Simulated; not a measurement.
Start of a relaxation of cubic SrVO3 (1 1 1) on rock-salt MgO (1 1 1) (film strained to the substrate, started from cuts of the bulks and a machine-learned relaxation), prepared with a machine-learned potential:

```xyz
54
Lattice="5.2096 0.0000 0.0050 -2.6048 4.5116 -0.0259 0.8942 -1.6410 27.3033" Properties=species:S:1:pos:R:3 pbc="T T T"
Mg     0.6005     1.9710     1.3823
Mg     3.2027     0.4724     1.3904
Mg    -2.0017     3.4726     1.5002
Mg     1.4413     0.5101     3.9608
Mg     1.4328     3.5120     3.9444
Mg    -1.1617     1.9995     3.9518
Mg    -0.3131     3.5271     6.3902
Mg     2.2939     2.0247     6.4005
Mg    -0.3108     0.5178     6.4062
Mg     0.5450     2.0343     8.8631
Mg     3.1500     0.5315     8.8739
Mg    -2.0604     3.5389     8.8541
Mg     1.4068     0.5406    11.3186
Mg     1.4015     3.5466    11.3027
Mg    -1.1993     2.0479    11.3084
Mg    -0.3362     3.5646    13.8643
Mg     2.2694     2.0643    13.8363
Mg    -0.3435     0.5535    13.8136
O     -0.2938     3.5014     2.7509
O      2.3131     2.0018     2.7631
O     -0.2912     0.4937     2.7682
O      0.5630     2.0159     5.1900
O      3.1679     0.5120     5.1994
O     -2.0415     3.5200     5.1775
O      1.4186     0.5256     7.6380
O      1.4184     3.5337     7.6225
O     -1.1862     2.0294     7.6277
O     -0.3277     3.5435    10.0613
O      2.2765     2.0399    10.0704
O     -0.3280     0.5363    10.0776
O      0.5344     2.0506    12.4983
O      3.1397     0.5477    12.5061
O     -2.0718     3.5531    12.4859
Sr     3.6884    -0.2775    17.8074
V      1.0352     1.1850    16.5681
O      1.1959    -0.1993    17.9491
O     -0.1047     2.0392    17.9232
O      2.5830     2.1060    17.1863
Sr     0.9219     1.1501    20.1622
V      3.5864     2.6781    18.7731
O      3.4178     1.0851    19.8848
O      4.7213    -1.1734    19.9079
O      2.1220    -1.1650    20.3682
Sr     3.5307     2.6672    22.3793
V      3.5263    -0.3465    21.2663
O      1.0254     2.7288    22.6136
O      2.3252     0.4831    22.6190
O      4.9147     0.4675    22.1941
Sr     3.3919    -0.4008    24.7149
V      0.8767     1.1477    23.7440
O      0.6686    -0.4974    24.5852
O     -0.6048     1.7925    24.6331
O      1.9225     1.7102    25.2775
V      3.4254     2.6574    25.9661
```

All values below come from PBE (plane waves to 420 eV, PAW). Scalar-relativistic, without spin–orbit coupling; the runs are not spin-polarised. Its k-point mesh 6×6×1, Fermi–Dirac width 0.05 eV.

Held fixed: cell quantities a, b, gamma; free forces relaxed under 0.04 eV/Å.

What does it relax into, and how much energy is released?

The energy falls by 3.447 eV, and the end has space group P1.

```xyz
54
Lattice="5.2089 0.0013 0.0843 -2.6036 4.5092 -0.1695 1.3102 -2.2749 26.2690" Properties=species:S:1:pos:R:3 pbc="T T T"
Mg     0.7431     1.6049     1.1054
Mg     3.3870     0.1558     1.1835
Mg    -1.8852     3.1641     1.0058
Mg     1.5740     0.2084     3.6489
Mg     1.5800     3.2157     3.5641
Mg    -1.0292     1.7082     3.5646
Mg    -0.1991     3.2829     5.9924
Mg     2.4046     1.7798     6.0759
Mg    -0.1996     0.2760     6.0740
Mg     0.6284     1.8487     8.5024
Mg     3.2336     0.3467     8.5871
Mg    -1.9757     3.3513     8.4178
Mg     1.4571     0.4151    11.0080
Mg     1.4563     3.4224    10.9290
Mg    -1.1473     1.9194    10.9351
Mg    -0.3170     3.5397    13.4016
Mg     2.2431     1.9719    13.4768
Mg    -0.2836     0.4652    13.4765
O     -0.1387     3.1790     2.2482
O      2.4639     1.6769     2.3906
O     -0.1414     0.1748     2.4696
O      0.6895     1.7547     4.8227
O      3.2839     0.2390     4.9079
O     -1.9081     3.2419     4.7393
O      1.5154     0.3117     7.3339
O      1.5180     3.3185     7.2496
O     -1.0874     1.8126     7.2504
O     -0.2593     3.3889     9.6753
O      2.3436     1.8835     9.7607
O     -0.2582     0.3793     9.7615
O      0.5553     1.9631    12.1809
O      3.1863     0.4588    12.2689
O     -2.0357     3.4406    12.1019
Sr     3.9486    -0.8827    17.1838
V      1.3621     0.5885    15.9867
O      1.3618    -0.9040    16.9354
O      0.0260     1.3606    16.8522
O      2.6555     1.3859    16.8936
Sr     1.3073     0.6859    19.3716
V      3.9330     2.1524    18.0812
O      3.9114     0.6798    19.2942
O      5.2136    -1.5675    19.3774
O      2.6151    -1.5721    19.3355
Sr     3.8782     2.2494    21.4816
V      3.8944    -0.7871    20.5099
O      1.2690     2.2556    21.5445
O      2.5786    -0.0028    21.6295
O      5.1759    -0.0072    21.6721
Sr     3.8408    -0.6938    23.8403
V      1.2527     0.7813    22.7630
O      1.2455    -0.6749    23.9836
O     -0.0610     1.5473    23.8998
O      2.5170     1.5689    23.9415
V      3.8241     2.3436    24.8540
```
